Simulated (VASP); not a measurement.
**CuI: stress against strain**

CuI (zinc blende, F-43m, 26.159 Å³/atom and stress up to 0.08 GPa in the relaxed cell, cube axes along x, y and z) under a strain ε along a cube axis (axis z), the other axes held. PBEsol in VASP (plane waves, PAW), 480 eV, 10×10×10 Γ-centred mesh, Gaussian smearing 0.05 eV; ions are relaxed, or left where forces stay under 0.02 eV/Å, within the symmetry of each cell. Against the start cell, which lies near the measured one, the relaxed cell differs by -5.5 % in volume; the values below rest on it. Stress is positive for a compressed cell.

Here s stands for strain and y for stress zz.

| strain (%) | stress zz (GPa) |
|---|---|
| -1.00 | 0.73 |
| -0.50 | 0.40 |
| 0.00 | 0.08 |
| 0.50 | -0.23 |
| 1.00 | -0.54 |
| 2.00 | ? |

The 5 complete rows are fitted with a straight line, y against s. Means: s 0, y 0.088. About the means, the sum of products is -1.5850 and the sum of squares of s is 2.5000; the slope is their ratio. Least squares gives y = 0.088 - 0.6340·s. Residuals (row less fit): 0.008, -0.005, -0.008, -0.001, 0.006; standard error 0.008 (degrees of freedom: 3). The slope gives the elastic constant C11 = 63.4 ± 0.5 GPa (± standard error of the fit, which holds the terms cut off).

Problem. What does the fit predict for y at s = 2.00, and how far is the calculated value from it?

Solution. y = 0.088 - 0.6340 × 2.0 = -1.180 GPa. The calculation gives -1.13 GPa, 0.050 GPa above the prediction (2.7 % of the range of y in the table). The row lies outside the fitted rows, so this is an extrapolation. From the scatter of the fitted rows alone, a prediction at this place has a standard error of 0.013 GPa, so the miss is 3.8 times that.

A polynomial of degree 2 through the 6 other runs of the series gives -1.12 there, so most of the miss is curvature that the fit leaves out. Spin-orbit coupling is left out, which can shift these values for the heavy elements here. Rows are the converged runs of the series near zero and its far end, less any whose ions stayed unrelaxed beside relaxed ones; series whose fitted rows scatter by over a few per cent of the range, as at a crossing or softening among them, aren't shown in this form. Most that stay on the fit to the last digits aren't either.
